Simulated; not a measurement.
## ScAlCO, element substitutions

Base system: ScAlCO (space group P6_3mc, No. 186; a = 3.2336 Å, c = 10.1446 Å; a cell from a computed database, its experimental status unchecked).

Each row replaces one element on all its sites; cell and atoms are relaxed.

Computed with DFT with PBEsol, PAW potentials and a 420 eV plane-wave cutoff, scalar-relativistic without spin-orbit coupling.

Candidates:
(a) O → Te
(b) Sc → Ce
(c) C → Pb

Base values:

The shortest interatomic distance is 1.803 Å.

Task: Order them by shortest interatomic distance, highest first.

Result: (a) O → Te (2.110 Å), (c) C → Pb (1.805 Å), (b) Sc → Ce (1.798 Å)

The magnetic state is the one reached from the starting moments; the real material's order can differ, and small cells can't hold many antiferromagnetic ones. Open 4f shells without U are poorly described, and the f state was not checked. Whether these cells are dynamically stable was not tested. As relaxed here, ScAlTeC, CeAlCO and ScAlPbO are hypothetical phases, not in the database extracts checked. No Hubbard U is applied, and correlation can decide whether such a compound is a metal. Spin-polarised in the final run: CeAlCO; the other runs are not. ScAlTeC changed shape or symmetry markedly on relaxing and may have left the parent's structure type.
